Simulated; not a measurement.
A structure of SrVO3/KTaO3 cubic perovskite (001) superlattice K3Sr5Ta4V4O24 on SrVO3, with like interfaces (untilted and non-polar, as the cell's symmetry holds it, where a distortion can lie lower) off equilibrium:

```yaml
crystal:
  lattice:
    - [3.85821, 0.00000, 0.00000]
    - [0.00000, 3.85821, 0.00000]
    - [0.00000, 0.00000, 31.81481]
  atoms:
    - { symbol: Sr, position: [0.00000, 0.00000, 0.00000] }
    - { symbol: O, position: [0.50000, 0.50000, 0.00000] }
    - { symbol: V, position: [0.50000, 0.50000, 0.06064] }
    - { symbol: O, position: [0.50000, 0.00000, 0.06064] }
    - { symbol: O, position: [0.00000, 0.50000, 0.06064] }
    - { symbol: Sr, position: [0.00000, 0.00000, 0.12127] }
    - { symbol: O, position: [0.50000, 0.50000, 0.12127] }
    - { symbol: V, position: [0.50000, 0.50000, 0.18191] }
    - { symbol: O, position: [0.50000, 0.00000, 0.18191] }
    - { symbol: O, position: [0.00000, 0.50000, 0.18191] }
    - { symbol: Sr, position: [0.00000, 0.00000, 0.24254] }
    - { symbol: O, position: [0.50000, 0.50000, 0.24254] }
    - { symbol: V, position: [0.50000, 0.50000, 0.30318] }
    - { symbol: O, position: [0.50000, 0.00000, 0.30318] }
    - { symbol: O, position: [0.00000, 0.50000, 0.30318] }
    - { symbol: Sr, position: [0.00000, 0.00000, 0.36381] }
    - { symbol: O, position: [0.50000, 0.50000, 0.36381] }
    - { symbol: V, position: [0.50000, 0.50000, 0.42445] }
    - { symbol: O, position: [0.50000, 0.00000, 0.42445] }
    - { symbol: O, position: [0.00000, 0.50000, 0.42445] }
    - { symbol: Sr, position: [0.00000, 0.00000, 0.48508] }
    - { symbol: O, position: [0.50000, 0.50000, 0.48508] }
    - { symbol: Ta, position: [0.50000, 0.50000, 0.54785] }
    - { symbol: O, position: [0.50000, 0.00000, 0.54785] }
    - { symbol: O, position: [0.00000, 0.50000, 0.54785] }
    - { symbol: K, position: [0.00000, 0.00000, 0.61275] }
    - { symbol: O, position: [0.50000, 0.50000, 0.61275] }
    - { symbol: Ta, position: [0.50000, 0.50000, 0.67764] }
    - { symbol: O, position: [0.50000, 0.00000, 0.67764] }
    - { symbol: O, position: [0.00000, 0.50000, 0.67764] }
    - { symbol: K, position: [0.00000, 0.00000, 0.74254] }
    - { symbol: O, position: [0.50000, 0.50000, 0.74254] }
    - { symbol: Ta, position: [0.50000, 0.50000, 0.80744] }
    - { symbol: O, position: [0.50000, 0.00000, 0.80744] }
    - { symbol: O, position: [0.00000, 0.50000, 0.80744] }
    - { symbol: K, position: [0.00000, 0.00000, 0.87234] }
    - { symbol: O, position: [0.50000, 0.50000, 0.87234] }
    - { symbol: Ta, position: [0.50000, 0.50000, 0.93723] }
    - { symbol: O, position: [0.50000, 0.00000, 0.93723] }
    - { symbol: O, position: [0.00000, 0.50000, 0.93723] }
```

Method: PBE (plane waves to 420 eV, PAW). Scalar-relativistic, without spin–orbit coupling; the runs are not spin-polarised. Its k-point mesh 10×10×1, Fermi–Dirac width 0.05 eV.

What forces act on the atoms (eV/Å, in the order given), and what is the pressure?


```json
[
 {"atom": "Sr1", "Fx": "0.000", "Fy": "0.000", "Fz": "1.062"},
 {"atom": "O2", "Fx": "0.000", "Fy": "0.000", "Fz": "-1.138"},
 {"atom": "V3", "Fx": "0.000", "Fy": "0.000", "Fz": "1.575"},
 {"atom": "O4", "Fx": "0.000", "Fy": "0.000", "Fz": "-0.433"},
 {"atom": "O5", "Fx": "0.000", "Fy": "0.000", "Fz": "-0.433"},
 {"atom": "Sr6", "Fx": "0.000", "Fy": "0.000", "Fz": "0.117"},
 {"atom": "O7", "Fx": "0.000", "Fy": "0.000", "Fz": "0.006"},
 {"atom": "V8", "Fx": "0.000", "Fy": "0.000", "Fz": "-0.175"},
 {"atom": "O9", "Fx": "0.000", "Fy": "0.000", "Fz": "0.003"},
 {"atom": "O10", "Fx": "0.000", "Fy": "0.000", "Fz": "0.003"},
 {"atom": "Sr11", "Fx": "0.000", "Fy": "0.000", "Fz": "0.000"},
 {"atom": "O12", "Fx": "0.000", "Fy": "0.000", "Fz": "0.000"},
 {"atom": "V13", "Fx": "0.000", "Fy": "0.000", "Fz": "0.175"},
 {"atom": "O14", "Fx": "0.000", "Fy": "0.000", "Fz": "-0.003"},
 {"atom": "O15", "Fx": "0.000", "Fy": "0.000", "Fz": "-0.003"},
 {"atom": "Sr16", "Fx": "0.000", "Fy": "0.000", "Fz": "-0.117"},
 {"atom": "O17", "Fx": "0.000", "Fy": "0.000", "Fz": "-0.006"},
 {"atom": "V18", "Fx": "0.000", "Fy": "0.000", "Fz": "-1.575"},
 {"atom": "O19", "Fx": "0.000", "Fy": "0.000", "Fz": "0.433"},
 {"atom": "O20", "Fx": "0.000", "Fy": "0.000", "Fz": "0.433"},
 {"atom": "Sr21", "Fx": "0.000", "Fy": "0.000", "Fz": "-1.062"},
 {"atom": "O22", "Fx": "0.000", "Fy": "0.000", "Fz": "1.138"},
 {"atom": "Ta23", "Fx": "0.000", "Fy": "0.000", "Fz": "1.881"},
 {"atom": "O24", "Fx": "0.000", "Fy": "0.000", "Fz": "-0.525"},
 {"atom": "O25", "Fx": "0.000", "Fy": "0.000", "Fz": "-0.525"},
 {"atom": "K26", "Fx": "0.000", "Fy": "0.000", "Fz": "0.226"},
 {"atom": "O27", "Fx": "0.000", "Fy": "0.000", "Fz": "-0.238"},
 {"atom": "Ta28", "Fx": "0.000", "Fy": "0.000", "Fz": "0.290"},
 {"atom": "O29", "Fx": "0.000", "Fy": "0.000", "Fz": "-0.077"},
 {"atom": "O30", "Fx": "0.000", "Fy": "0.000", "Fz": "-0.077"},
 {"atom": "K31", "Fx": "0.000", "Fy": "0.000", "Fz": "0.000"},
 {"atom": "O32", "Fx": "0.000", "Fy": "0.000", "Fz": "0.000"},
 {"atom": "Ta33", "Fx": "0.000", "Fy": "0.000", "Fz": "-0.290"},
 {"atom": "O34", "Fx": "0.000", "Fy": "0.000", "Fz": "0.077"},
 {"atom": "O35", "Fx": "0.000", "Fy": "0.000", "Fz": "0.077"},
 {"atom": "K36", "Fx": "0.000", "Fy": "0.000", "Fz": "-0.226"},
 {"atom": "O37", "Fx": "0.000", "Fy": "0.000", "Fz": "0.238"},
 {"atom": "Ta38", "Fx": "0.000", "Fy": "0.000", "Fz": "-1.881"},
 {"atom": "O39", "Fx": "0.000", "Fy": "0.000", "Fz": "0.525"},
 {"atom": "O40", "Fx": "0.000", "Fy": "0.000", "Fz": "0.525"}
]
```

Pressure: 9.16 GPa.
